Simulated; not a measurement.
Consider the following.

```yaml
crystal:
  lattice:
    - [3.93642, 0.00000, 0.00000]
    - [0.00000, 3.93642, 0.00000]
    - [0.00000, 0.00000, 3.88918]
  atoms:
    - { symbol: Sr, position: [0.00000, 0.00000, 0.00000] }
    - { symbol: Ti, position: [0.50000, 0.50000, 0.50000] }
    - { symbol: O, position: [0.50000, 0.00000, 0.50000] }
    - { symbol: O, position: [0.00000, 0.50000, 0.50000] }
    - { symbol: O, position: [0.50000, 0.50000, 0.00000] }
```

No spin polarisation.

Method: PBE, PAW, cutoff 420 eV, no SOC. k-mesh 8×8×8 (Γ-centred); smearing 0.05 eV (Fermi–Dirac).

Estimate the pressure (mean of the normal stresses, compression positive).

2.16 GPa.

Predict the space group.

P4/mmm (No. 123).

The cells carry an imposed strain or load. No phonon test of stability was made. All final runs are without spin polarisation. The cell was made from SrTiO₃ in the cubic perovskite structure (space group Pm-3m, No. 221) by this change: uniaxial strain ε_zz = −1.20 %. Many cubic perovskites are stable only at high temperature; tilts and polar distortions were not tested.
